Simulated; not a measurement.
Start of a relaxation of CaF2-ML on CaF2-ML (facing atoms over hollows or bridges; CaF2-ML a predicted or substrate-bound sheet, here free):

```
CELL_PARAMETERS angstrom
      3.59184     0.00000     0.00000
     -1.79592     3.11062     0.00000
      0.00000     0.00000    24.90000
ATOMIC_POSITIONS crystal
  F  0.66667 0.33333 0.36145
  Ca 0.00000 0.00000 0.39960
  F  0.33333 0.66667 0.43775
  F  0.66667 0.33333 0.56225
  Ca 0.33333 0.66667 0.60040
  F  0.00000 0.00000 0.63855
```

All values below come from PBE (plane waves to 420 eV, PAW). Spin–orbit coupling is left out. Its k-point mesh 9×9×1, Fermi–Dirac width 0.01 eV. A dipole correction is on.

Without a dispersion term the force test is met over a range of spacings. Held fixed: the whole cell; free forces relaxed under 0.012 eV/Å.

Problem. What does it relax into, and how much energy is released?

Solution. The energy falls by 0.035 eV, and the end has space group P3m1, which the start had and the run cannot lower; the largest move of an atom within the cell is 0.499 Å (F3).

```
CELL_PARAMETERS angstrom
      3.59184     0.00000     0.00000
     -1.79592     3.11062     0.00000
      0.00000     0.00000    24.90000
ATOMIC_POSITIONS crystal
  F  0.66667 0.33333 0.38040
  Ca 0.00000 0.00000 0.41920
  F  0.33333 0.66667 0.45781
  F  0.66667 0.33333 0.54264
  Ca 0.33333 0.66667 0.58061
  F  0.00000 0.00000 0.61934
```
